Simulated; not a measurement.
Cells marked so need not be the phases stable at ambient conditions, and some may be hypothetical.

The gap is the functional's own. No spin-orbit coupling. Mid-gap values are interpolated on the energy grid.

A. Cs2NaScF6 (Fm-3m, not sure to be the ambient phase, 10 atoms a cell, 18.2 Å³ an atom, -3 GPa at this level), along the normal of (111)
B. LiNO$_{3}$ (R-3c, not sure to be the ambient phase, 10 atoms a cell, 9.3 Å³ an atom), along the normal of (101)
C. Ba2MgH6 (P-3m1, not sure to be the ambient phase, 9 atoms a cell, 14.3 Å³ an atom), along the normal of (100)

**Question.** Rank these by mid-gap decay constant of the slowest evanescent state (lowest first), as the program with r2SCAN gives it.

**Answer.** C (0.34 1/Å), A (0.52 1/Å), B (0.57 1/Å)
